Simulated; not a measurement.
B4C: pressure 5 GPa

Consider B4C (space group R-3m, No. 166; a = 5.617 Å, c = 12.060 Å (hexagonal axes); a hypothetical ordering from a computed database, with B12 icosahedra and C–C–C chains, whereas real boron carbide has mainly B11C icosahedra and C–B–C chains).

Modification: cell and atoms relaxed at a pressure of 5 GPa.

Computed with PBEsol/PAW, without spin-orbit coupling. Settings: 6×6×6 k-points, 0.05 eV Fermi–Dirac smearing.

```json
[
 {"quantity": "volume per atom", "base": "7.32 Å³", "changed": "7.17 Å³", "shift": "-0.15 Å³"},
 {"quantity": "density", "base": "2.51 g/cm³", "changed": "2.56 g/cm³", "shift": "+0.05 g/cm³"},
 {"quantity": "lattice parameter a", "base": "5.617 Å", "changed": "5.579 Å", "shift": "-0.038 Å"},
 {"quantity": "c/a ratio", "base": "2.147", "changed": "2.146", "shift": "-0.001"},
 {"quantity": "shortest interatomic distance", "base": "1.331 Å", "changed": "1.328 Å", "shift": "-0.003 Å"},
 {"quantity": "enthalpy H = E + PV relative to the base's energy", "base": "–", "changed": "+0.23 eV/atom", "shift": "–"},
 {"quantity": "band gap (an upper bound: an edge found on the path is not a true extremum; both cells)", "base": "1.47 eV", "changed": "1.46 eV", "shift": "-0.01 eV"}
]
```

Load acts through the strain it causes; cell and atoms are relaxed under it. Whether these cells are dynamically stable was not tested. No other phases were tried under pressure.
